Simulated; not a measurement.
# The (10-1) surface of monoclinic ZrO2 in its 1x1 cell (cut with top plane O, bottom plane O), relaxed from an ideal cut (the real face may reconstruct), outermost plane spacing 0.28 Å in the ideal cut (one of several cuts of this face), with 2 O a cell over the bulk's ratio, from a spin-polarised start

These are PBE (plane waves to 420 eV, PAW) values and carry that method's errors.

Slab: 38 atoms, O26Zr12, 12.4 Å thick at the start; k 5x4x1, smearing 0.025 eV, dipole-corrected; all atoms relaxed; symmetry of the start imposed; spin-polarised from one start with parallel moments (other orders not tried), ending with about 4.0 μB a cell; orders that need a larger cell were not tried, no spin-orbit, no U.

```json
{
 "ionisation potential (bulk valence edge below the top vacuum level)": "6.77 eV",
 "electron affinity (the ionisation potential less the bulk band gap)": "3.13 eV",
 "energy_released_by_relaxation": "2.05 eV",
 "magnetic_moment_of_the_cell": "4.00 μB",
 "cost": "roughly 80 core-minutes"
}
```
